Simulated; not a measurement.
Take AlP in the zinc blende structure (space group F-43m, No. 216; a = 5.479 Å) as the base.

Structures relaxed with r2SCAN (PAW; 500 eV plane waves; no spin-orbit coupling).

Base:

Simulated powder pattern, Co Kα, λ = 1.79026 Å (kinematic, ideal powder, no thermal factors, no anomalous dispersion; the 8 strongest lines at most, above 2 %, up to 2θ = 90°):

```json
[
 {"2θ (°)": "32.88", "I/Imax (%)": "100", "hkl": "(111)"},
 {"2θ (°)": "55.05", "I/Imax (%)": "64", "hkl": "(220)"},
 {"2θ (°)": "65.62", "I/Imax (%)": "38", "hkl": "(311)"},
 {"2θ (°)": "81.62", "I/Imax (%)": "11", "hkl": "(400)"}
]
```

After one change:

Simulated powder pattern, Co Kα, λ = 1.79026 Å (kinematic, ideal powder, no thermal factors, no anomalous dispersion; the 8 strongest lines at most, above 2 %, up to 2θ = 90°):

| 2θ (°) | I/Imax (%) |
|---|---|
| 30.56 | 6.0 |
| 37.66 | 100 |
| 43.77 | 13 |
| 49.26 | 8.5 |
| 54.32 | 6.1 |
| 63.62 | 48 |
| 76.35 | 32 |
| 88.42 | 3.9 |

### Question
Which of these changes matches the shifts?
A) x(B) = 0.75, 8 atoms, P-43m
B) x(B) = 0.25, 8 atoms, Amm2
C) x(B) = 0.667, 6 atoms, I-4m2
D) x(B) = 0.333, 6 atoms, P3m1

### Answer
A, x(B) = 0.75, 8 atoms, P-43m. Its volume per atom is 13.85 Å³ against 20.56 Å³, and its space group is P-43m (No. 215).

These are small ordered cells, not random alloys; other orderings at the same x differ. Stability against distortions was not tested.
